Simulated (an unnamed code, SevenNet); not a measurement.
**ZrAl₃ (I4/mmm, No. 139): properties by level of theory**

```json
[
 {"level (code)": "SevenNet-l3i5 (SevenNet)", "equilibrium lattice constant a (Å)": "4.015", "lattice parameter c (Å)": "17.358"},
 {"level (code)": "PBE-D3(BJ) (unnamed code)", "equilibrium lattice constant a (Å)": "3.969", "lattice parameter c (Å)": "17.090"},
 {"level (code)": "PBE-D4 (unnamed code)", "equilibrium lattice constant a (Å)": "3.982", "lattice parameter c (Å)": "17.153"},
 {"level (code)": "rVV10 (unnamed code)", "equilibrium lattice constant a (Å)": "4.016", "lattice parameter c (Å)": "17.324"}
]
```

The unnamed code's density-functional and Hartree–Fock values are scalar-relativistic unless marked +SOC, with PAW data made under PBE.

Static lattice: no zero-point or thermal effects.

The unnamed code is an electronic-structure program.
